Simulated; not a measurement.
Consider this model of alpha quartz, O interstitial. The frame is taken from a snapshot of dynamics held at 1050 K (mean kinetic temperature of the stretch 963 K), run with the CHGNet potential and a short-range wall. The name is that of the starting crystal, which the dynamics can distort; the cell is held at a set size, which can lie a per cent or two off the relaxed lattice, and any defect was built in by hand and is neutral. The stretch lasted under a few ps.

```xyz
73
Lattice="9.9743 0.0000 0.0000 0.0000 8.6380 0.0000 0.0000 0.0000 10.9444" Properties=species:S:1:pos:R:3 pbc="T T T"
Si     3.5381     2.2866     1.9495
Si     1.0866     2.5910    10.8245
Si     2.4918     8.5166     3.6410
O      9.7569     2.1171     0.5588
O      0.8668     2.9073     4.2612
O      3.4846     1.0414     3.1153
O      2.0808     2.7798     1.2330
O      1.3700     0.3907     4.8609
O      4.1886     3.4034     2.8152
Si     1.5778     6.2997     1.6871
Si     3.8375     6.7485     0.0996
Si     5.2740     4.2112     3.9785
O      2.8512     5.7660     0.9358
O      3.2142     7.2301     4.3498
O      1.1250     4.9088     2.7054
O      0.3481     6.3753     0.6508
O      3.9982     4.9193     4.9326
O      1.7084     7.7216     2.2918
Si     3.8433     1.9651     7.1427
Si     1.2878     1.9365     5.5055
Si     2.2979     0.1342     9.2810
O      0.2557     1.6942     6.7599
O      0.9740     3.9401     9.9851
O      3.2637     0.7335     8.0570
O      2.8062     2.1755     5.9703
O      1.4669     1.2835     9.9770
O      3.5790     3.4730     7.9270
Si     1.1696     6.4351     7.4052
Si     3.7623     6.3347     5.6747
Si     4.6142     4.4779     8.8165
O      2.6381     6.1318     6.8411
O      3.0955     8.1862    10.6200
O      0.5684     4.9841     7.9059
O      0.2368     6.9640     6.0926
O      4.0916     5.5999     9.7435
O      1.3376     7.6364     8.5363
Si     8.5998     2.3790     1.6749
Si     5.9809     2.2540    10.8109
Si     7.6280     8.6095     3.5416
O      4.8575     1.8824     0.9527
O      6.0676     2.7660     4.1487
O      8.4602     0.8931     2.4684
O      7.2525     2.8820     0.7289
O      6.9434     0.6521     4.8493
O      8.8454     3.5502     2.7245
Si     6.3859     6.5706     1.8040
Si     8.8125     6.3926    10.9117
Si     0.1102     4.2489     3.6158
O      7.6344     6.0313     0.9836
O      8.7182     7.6264     4.1371
O      5.8538     5.0884     2.5344
O      5.2145     7.2358     0.8391
O      9.2548     5.0005     4.7431
O      6.5403     7.8625     2.7726
Si     8.7799     1.8880     7.4958
Si     6.5471     2.0507     5.6093
Si     7.4763     8.4750     9.1704
O      5.3348     1.8653     6.5821
O      5.5795     3.4779     9.8181
O      8.3519     0.4251     7.7542
O      7.7590     2.7904     6.3544
O      6.4667     0.8745     9.9996
O      8.7929     2.9115     8.7893
Si     6.2538     6.4831     7.0966
Si     8.8659     6.5147     5.2876
Si     9.7092     4.2825     9.0848
O      7.7304     6.6045     6.5301
O      8.7005     7.9319    10.0999
O      5.7390     5.0760     7.7025
O      5.1245     7.0779     6.2037
O      8.5649     5.1383     9.7897
O      6.3860     7.4914     8.4798
O      6.5950     5.1248     4.7802
```

The numbers are results of PBE, scalar-relativistic without spin-orbit coupling (plane waves to 420 eV, PAW), not measurements. Sampling: a 2×2×2 Γ-centred mesh; Fermi-Dirac width 0.01 eV; collinear spin, started from moments on atoms next to the defect (it ended at a net 2.0 μB; no other start was tried, so the spin state can be metastable).

Q: What static pressure (without the ions' kinetic part) does the frame have on this sampling and cutoff?

A: -0.31 GPa

Q: Which atoms bear the largest forces, and how large is the r.m.s. force component?

A: O15 (6.38 eV/Å along [0.48, 0.74, -0.47]), Si48 (5.21 eV/Å along [-0.48, -0.85, 0.21]), Si10 (4.92 eV/Å along [-0.61, -0.72, 0.33]), Si30 (4.85 eV/Å along [0.59, -0.75, -0.31]), Si55 (4.62 eV/Å along [0.12, 0.87, -0.48]), Si39 (4.42 eV/Å along [0.50, 0.81, 0.33]), O35 (4.35 eV/Å along [-0.31, 0.81, 0.50]), O18 (4.29 eV/Å along [0.24, 0.71, 0.66]). The r.m.s. component is 1.60 eV/Å.
